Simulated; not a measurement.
**One base run on In (I4/mmm, 1 atom in the cell) and variants with one or two settings moved**

```yaml
crystal:
  lattice:
    - [-1.63837, 1.63837, 2.50611]
    - [1.63837, -1.63837, 2.50611]
    - [1.63837, 1.63837, -2.50611]
  atoms:
    - { symbol: In, position: [0.00000, 0.00000, 0.00000] }
```

Base run A: PBE, harder PAW files (source: dft), self-consistent single point.

Its settings: basis.ecutwfc = 710 eV; kpoints.mp_grid.grid = 14 14 14; hamiltonian.xc = pbe; hamiltonian.pseudopotentials = {kind: paw, source: dft}; scf.occupations.method = methfessel_paxton; scf.occupations.width = 0.272 eV.

The starting cell comes from a database of computed structures (which also holds hypothetical and non-ambient phases and stackings), without a prior relaxation at this level. Its lattice was rescaled by a random factor within 2.5 % of one. The program's pressure includes its estimate of the finite-basis (Pulay) stress.

ΔF is the free energy per atom less that of run A. 

Runs F sample the zone with one or two k-points, far too few for so small a cell.

Run A gave: pressure (GPa) 0.72; k-points 244; valence electrons 21.

Runs:
- B: kpoints.mp_grid.grid: 14 14 14 → 13 13 13; scf.occupations.width: 0.272 eV → 0.03 eV
- C: scf.occupations.width: 0.272 eV → 0.8 eV
- D: crystal.symmetry.detect: default → false
- E: scf.occupations.method: methfessel_paxton → fermi_dirac; scf.occupations.width: 0.272 eV → 0.1 eV
- F: kpoints.mp_grid.grid: 14 14 14 → 1 1 1
- G: 2 x 2 x 2 supercell, mesh divided to match; kpoints.mp_grid.grid: 14 14 14 → 7 7 7
- H: scf.mixing.algorithm: default (the program chose MSR1) → broyden; scf.mixing.beta: default → 0.5
- I: scf.mixing.preconditioner: default (the program chose Kerker) → kerker
- J: scf.mixing.algorithm: default (the program chose MSR1) → msr1

Task: What does run C change against A?

Result: The free energy rises by 3.3 meV/atom and the pressure moves little (0.72 to 0.79 GPa).

Task: What does run B change against A?

Result: The free energy is nearly the same (within 1 meV/atom) and the pressure goes from 0.72 to 0.84 GPa.

```json
[
 {"run": "A", "ΔF (meV/atom)": "0.00", "pressure (GPa)": "0.72", "k-points": "244", "valence electrons": "21"},
 {"run": "B", "ΔF (meV/atom)": "0.02", "pressure (GPa)": "0.84", "k-points": "196", "valence electrons": "21"},
 {"run": "C", "ΔF (meV/atom)": "3.3", "pressure (GPa)": "0.79", "k-points": "244", "valence electrons": "21"},
 {"run": "D", "ΔF (meV/atom)": "0.00", "pressure (GPa)": "0.72", "k-points": "1376", "valence electrons": "21"},
 {"run": "E", "ΔF (meV/atom)": "-7.0", "pressure (GPa)": "0.78", "k-points": "244", "valence electrons": "21"},
 {"run": "F", "ΔF (meV/atom)": "2392.5", "pressure (GPa)": "8.01", "k-points": "1", "valence electrons": "21"},
 {"run": "G", "ΔF (meV/atom)": "0.00", "pressure (GPa)": "0.72", "k-points": "40", "valence electrons": "168"},
 {"run": "H", "ΔF (meV/atom)": "0.00", "pressure (GPa)": "0.72", "k-points": "244", "valence electrons": "21"},
 {"run": "I", "ΔF (meV/atom)": "0.00", "pressure (GPa)": "0.72", "k-points": "244", "valence electrons": "21"},
 {"run": "J", "ΔF (meV/atom)": "0.00", "pressure (GPa)": "0.72", "k-points": "244", "valence electrons": "21"}
]
```

Keys are those of the program.
